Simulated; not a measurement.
The reference is HfO$_{2}$ in the fluorite structure (space group Fm-3m, No. 225).

```yaml
crystal:
  lattice:
    - [0.00000, 2.54880, 2.54880]
    - [2.54880, 0.00000, 2.54880]
    - [2.54880, 2.54880, 0.00000]
  atoms:
    - { symbol: Hf, position: [0.00000, 0.00000, 0.00000] }
    - { symbol: O, position: [0.25000, 0.25000, 0.25000] }
    - { symbol: O, position: [0.75000, 0.75000, 0.75000] }
```

The other end (x = 1) is ZrO₂ in the fluorite structure (space group Fm-3m, No. 225): 11.16 Å³/atom, gap 3.32 eV; this end may not be an ambient phase.

All numbers come from PBE/PAW, without spin-orbit coupling.

Modification: a fraction x = 0.75 of the Hf sites is given to Zr, ordered in a cell of 12 atoms (starting symmetry P4/mmm) and fully relaxed.

Starting cell:

```xyz
12
Lattice="0.0000 -2.5557 -2.5557 0.0000 -2.5557 2.5557 -10.2226 0.0000 0.0000" Properties=species:S:1:pos:R:3 pbc="T T T"
Zr     0.0000     0.0000     0.0000
Hf    -7.6670    -2.5557     0.0000
Zr    -5.1113     0.0000     0.0000
Zr    -2.5557    -2.5557     0.0000
O     -8.9448    -1.2778    -1.2778
O     -6.3891    -1.2778     1.2778
O     -3.8335    -1.2778    -1.2778
O     -1.2778    -3.8335    -1.2778
O     -6.3891    -1.2778    -1.2778
O     -3.8335    -3.8335    -1.2778
O     -1.2778    -1.2778    -1.2778
O     -8.9448    -3.8335    -1.2778
```

**Question.** How does this affect the mean first-shell distances, gap character and deviation of the volume from the linear?

**Answer.** The mean first-shell distances amounts to Hf–O 2.209 Å (end compound 2.207 Å), Zr–O 2.215 Å (end compound 2.215 Å); the gap character (in this cell's own zone, which can be folded) is indirect, M → Γ; the deviation of the volume from the linear (Vegard-type) interpolation amounts to 0.0 %.

These are small ordered cells, not random alloys; other orderings at the same x differ. With Hf present, leaving out spin-orbit coupling can change the band edges. Whether these cells are dynamically stable was not tested. This is not the structure that HfO2 has at room temperature and ambient pressure. This is not the structure that ZrO2 has at room temperature and ambient pressure. k-point labels follow each cell's own Brillouin zone.
